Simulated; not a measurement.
The parent structure is B (space group I4_132, No. 214; a = 4.633 Å; a hypothetical phase, not in the database extracts checked). Axes: x, y, z lie along the cube axes.

Now apply this change: tensor shear ε_xz = −0.99 % (engineering shear γ = -0.0198); the atoms relax in the strained cell.

Levels (PAW): PBEsol (420 eV, no spin-orbit coupling); r2SCAN (500 eV, without spin-orbit coupling); HSE06 (420 eV, without spin-orbit coupling).

At the geometry relaxed with PBEsol, these levels gave the following band gaps, in shuffled order: (a) 1.36 eV, (b) 1.72 eV, (c) 2.38 eV.

Task: Match each gap to its level.

Result: (a) PBEsol; (b) r2SCAN; (c) HSE06.

Single points use the geometry relaxed with PBEsol. HSE06 gaps are upper bounds (no full band path). No phonon test of stability was made.
